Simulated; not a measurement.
Results of r²SCAN-D4 (PAW) for MgB4 (Pnma, No. 62).

Run with plane-wave cutoff 560 eV, 8×6×6 k mesh (along the axes of the cell as run), Fermi–Dirac smearing 0.01 eV, scalar-relativistic PAW data made under PBE.

Computed at the level's own relaxed cell.

### Question
Predict the c axis length, direct gap at Γ, lattice parameter b and band gap.

### Answer

c axis length: 7.383 Å
direct gap at Γ: 0.92 eV
lattice parameter b: 4.368 Å
band gap: 0.46 eV (indirect)
